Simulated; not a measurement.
**SrTiO3: band gap against strain**

SrTiO3 (cubic perovskite, Pm-3m, 12.199 Å³/atom and stress up to 0.01 GPa in the relaxed cell) under an equal strain ε in the (001) plane with the normal axis free, as in a coherent film. PBE in a plane-wave DFT program (PAW, default set), 420 eV, 8×8×8 Γ-centred mesh, Fermi-Dirac smearing 0.05 eV; ions are relaxed, or left where forces stay under 0.02 eV/Å, within the symmetry of each cell. Gaps are the smallest over the k-mesh and a band path, without spin-orbit coupling; in all rows the valence edge lies at about 1.4 Å⁻¹ from Γ and the conduction edge at Γ.

Here s stands for strain and Eg for gap.

| strain (%) | gap (eV) |
|---|---|
| 0.00 | 1.84 |
| 0.60 | 1.81 |
| 1.20 | 1.78 |
| 1.80 | 1.75 |
| 3.00 | ? |

The 4 complete rows are fitted with a straight line, Eg against s. Means: s 0.90000, Eg 1.795. About the means, the sum of products is -0.090000 and the sum of squares of s is 1.8000; the slope is their ratio. Least squares gives Eg = 1.840 - 0.0500·s. Residuals (row less fit): 0.000, 0.000, 0.000, 0.000; standard error 0.000 (degrees of freedom: 2). Over these rows the gap moves by about -5 eV per unit strain; the gaps are rounded to 0.01 eV, so the vanishing residuals don't measure the slope's uncertainty.

Q: Estimate the missing Eg (s = 3.00); what did the run itself give?

A: Eg = 1.840 - 0.0500 × 3.0 = 1.690 eV. The calculation gives 1.70 eV, 0.010 eV above the prediction (7.1 % of the range of Eg in the table, this row included). The row lies outside the fitted rows, so this is an extrapolation. The scatter of the fitted rows lies at the last printed digit.

The primitive cell can neither tilt nor turn polar against its symmetry, as such crystals can under strain. SrTiO3 is here the ideal cubic form; the compound is cubic at room temperature and distorts at low temperature. Rows are the converged runs of the series near zero and its far end; series whose fitted rows scatter by over a few per cent of the range, as at a crossing or softening among them, aren't shown in this form, nor equations of state whose B0' disagrees with the runs' pressures. Most that stay on the fit to the last digits aren't either.
